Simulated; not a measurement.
Here is the system:

```
AlSb
1.0
   -0.02770     3.05850     3.05850
    3.05850    -0.02770     3.05850
    3.05850     3.05850    -0.02770
Al Sb
1 1
Cartesian
  0.00443   0.00443   0.00443
  4.56254   4.56254   4.56254
```

The numbers are results of PBEsol with spin-orbit coupling, rigid bands (plane waves, PAW), not measurements. Condition of this run: uniaxial stress along [111] of 1 GPa (compression positive) (the target of the relaxation). Geometry: cell and atoms relaxed with PBEsol, then loaded as said.

What conductivity effective mass do dilute holes have at 300 K along a cubic axis?

0.32 mₑ. The stress makes it differ by direction: holes are lighter along [111] and heavier across it.

Predict the electron conductivity mass (n e² τ/σ) at 300 K along a cubic axis.

0.36 mₑ. Here too it differs by direction: electrons are heavier along [111] and lighter across it.

And the band gap?

0.86 eV at this level; semilocal functionals usually fall short of the measured gap.

Rigid bands, one relaxation time for all states, no polarons.
